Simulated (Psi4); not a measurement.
Psi4 1.11, HF/def2-svp: Ca(F)(fmdH)(OH2)2 ([OH2]->[Ca]1(<-[OH2])([F])[NH]C=[NH]->1), 14 atoms. The geometry is a generated start, not checked to be a minimum at this level.

```
Quantity                              Value
--------------------------  ---------------
task                                 energy
method                                  scf
basis                              def2-svp
memory                                 3 GB
maxiter                                 100
keys of the molecule block      symmetry c1
scf_type                       df (default)
diis_max_vecs                  10 (default)
e_convergence               1e-06 (default)
d_convergence               1e-06 (default)
basis functions                         143
```

```xyz
14

Ca     0.1807    -0.5026    -0.3869
F      1.2856    -1.9225    -0.9188
C      0.7588     1.2984     1.2434
N      0.2518     0.1703     1.6513
N      0.8221     1.5676    -0.0334
H      1.1141     2.0380     1.9783
H      0.2442     0.0784     2.6602
H      1.2700     2.4594    -0.2184
O     -1.1162     0.3543    -1.9880
H     -0.4487     0.9363    -2.3786
H     -1.6456     0.9217    -1.4156
O     -1.2233    -2.2381    -0.1602
H     -0.9617    -2.5672     0.7092
H     -0.5319    -2.5940    -0.7423
```

With the defaults (damping_percentage = 0, scf_initial_accelerator = adiis, level_shift = 0, level_shift_cutoff = 0.01, guess = auto, which took SAD, soscf = false, soscf_start_convergence = 0.01, diis = true) it converges in 9 SCF iterations. One run each on 2 threads, with these changes:
- soscf = true, soscf_start_convergence = 0.001
- damping_percentage = 60
- guess = sap
- guess = modhuckel
- scf_initial_accelerator = none
- level_shift = 0.1, level_shift_cutoff = 0.001
- scf_initial_accelerator = ediis
- guess = sapgau
- damping_percentage = 60, scf_initial_accelerator = none, diis = false

Problem. Which runs fail or end elsewhere than the default run?

Solution. No convergence: damping_percentage = 60 (the run ends without SCF convergence in 100 iterations). The rest reach the solution of the defaults.

```json
[
 {"setting": "soscf = true, soscf_start_convergence = 0.001", "SCF iterations": "6", "JK calls": "17", "end": "same solution"},
 {"setting": "the defaults", "SCF iterations": "9", "JK calls": "10", "end": "same solution"},
 {"setting": "scf_initial_accelerator = none", "SCF iterations": "9", "JK calls": "10", "end": "same solution"},
 {"setting": "scf_initial_accelerator = ediis", "SCF iterations": "9", "JK calls": "10", "end": "same solution"},
 {"setting": "level_shift = 0.1, level_shift_cutoff = 0.001", "SCF iterations": "9", "JK calls": "10", "end": "same solution"},
 {"setting": "guess = sapgau", "SCF iterations": "9", "JK calls": "9", "end": "same solution"},
 {"setting": "guess = sap", "SCF iterations": "11", "JK calls": "11", "end": "same solution"},
 {"setting": "guess = modhuckel", "SCF iterations": "12", "JK calls": "46", "end": "same solution"},
 {"setting": "damping_percentage = 60, scf_initial_accelerator = none, diis = false", "SCF iterations": "37", "JK calls": "38", "end": "same solution"},
 {"setting": "damping_percentage = 60", "SCF iterations": "100", "JK calls": "101", "end": "no convergence"}
]
```

An SOSCF iteration holds several JK calls; a Hückel guess adds calls on atoms.
